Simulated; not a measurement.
## L1₀ (CuAu-type) FePd: properties by level of theory

```csv
level (code),lattice parameter a (Å),c axis length (Å),magnetic moment on Fe (μB)
BLYP,2.761,3.832,?
PBEsol-D3(BJ),?,3.677,2.88
LC-ωPBE,2.670,3.765,3.33
```

Question: Fill in the missing entries.

Answer: 
- BLYP, magnetic moment on Fe (μB): 3.01
- PBEsol-D3(BJ), lattice parameter a (Å): 2.640

The program's density-functional and Hartree–Fock values are scalar-relativistic unless marked +SOC, with PAW data made under PBE.

Spin-polarised runs: BLYP (parallel moments), PBEsol-D3(BJ) (parallel moments), LC-ωPBE (parallel moments).

Lattice parameters are those of the primitive tetragonal cell of two atoms. Static lattice: no zero-point or thermal effects.
